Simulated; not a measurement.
# Antifluorite Li2S: band gap by level of theory

No measured gap is given here.

```tsv
level (code)	value (eV)	cell (Å³/atom)
LDA	3.17 (indirect)	15.51
PBE	3.39 (indirect)	15.51
rVV10	(withheld)	15.41
r²SCAN	3.88 (indirect)	15.51
B3LYP (VWN-RPA form)	(withheld)	15.51
Hartree–Fock	10.45 (indirect)	15.51
```

**Question.** Fill in the missing entries.

**Answer.** 
- rVV10, value (eV): 3.33
- B3LYP (VWN-RPA form), value (eV): 4.94 (indirect)

Computed values are for a static lattice.  The rVV10, B3LYP and Hartree–Fock gaps are read on the k mesh of the run, which holds Γ and X, where LDA, PBE and r²SCAN have their band edges. Values are at the measured cell; rVV10 at the level's own equilibrium cell. Cutoffs and k meshes differ between the levels. The program's density-functional and Hartree–Fock values are scalar-relativistic unless marked +SOC, with PAW data made under PBE.
